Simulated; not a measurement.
Starting structure for the (11-21) surface of hcp Zr in its 1x1 cell, outermost plane spacing 0.77 Å in the ideal cut.

```xyz
14
Lattice="5.5988 0.0000 0.0000 2.7994 5.4168 0.0000 0.0000 0.0000 26.5000" Properties=species:S:1:pos:R:3 pbc="T T T"
Zr     4.6657     4.1832     8.2365
Zr     0.9331     1.7159     9.0078
Zr     7.4651     4.6654     9.7791
Zr     3.7326     2.1981    10.5504
Zr     4.6657     5.1477    11.3217
Zr     6.5320     2.6804    12.0930
Zr     4.6657     0.2131    12.8643
Zr     3.7326     3.1626    13.6357
Zr     1.8663     0.6954    14.4070
Zr     6.5320     3.6449    15.1783
Zr     4.6657     1.1776    15.9496
Zr     3.7326     4.1271    16.7209
Zr     1.8663     1.6599    17.4922
Zr     6.5320     4.6094    18.2635
```

Calculation: PBE (plane waves to 420 eV, PAW).

Set-up: 14 atoms, 10.0 Å thick at the start (thin: gaps and levels are the slab's own); mesh 8x7x1; 0.1 eV smearing; dipole correction on; all atoms relaxed; start symmetry kept, larger cells not searched; no spin, no spin-orbit, no U.

Q: Which atoms move most when this structure relaxes, how far, and what energy is gained?

A: the energy falls by 0.61 eV. Moves over a fifth of the largest (Å, atoms counted from 1):

| atom | Δx | Δy | Δz |
|---|---|---|---|
| Zr1 | -0.09 | -0.08 | 0.25 |
| Zr14 | 0.09 | 0.08 | -0.25 |
| Zr2 | 0.15 | 0.11 | 0.10 |
| Zr13 | -0.15 | -0.11 | -0.10 |
| Zr3 | 0.06 | 0.04 | -0.01 |
| Zr12 | -0.06 | -0.04 | 0.01 |

Path of the relaxation:

```csv
step,E − E_final (eV),largest force component (eV/Å)
1,0.606,1.126
2,0.079,0.209
3,0.015,0.154
4,0.001,0.028
5,0.000,0.012
```
